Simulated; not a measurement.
# Equilibrium lattice constant a of ZnS (P3m1, No. 156, 28 atoms in the cell; start mp-556815; a measured phase of this formula has another space group) at several levels of theory

No measured value is used here.

```
level (code)           value (Å)
---------------------  ---------
LDA                   ?
PBE               3.847
PBEsol            3.785
r²SCAN            3.809
r²SCAN+rVV10      3.794
```

Q: What belongs in the gaps?

A: 
- LDA, value (Å): 3.742

PBE: the relaxation could not lower the start's symmetry, so the cell can be a saddle point above a distorted one. Cutoffs differ between the levels. The program's density-functional and Hartree–Fock values are scalar-relativistic unless marked +SOC, with PAW data made under PBE.

A start named mp-… is a Materials Project structure, which need not be a measured phase.
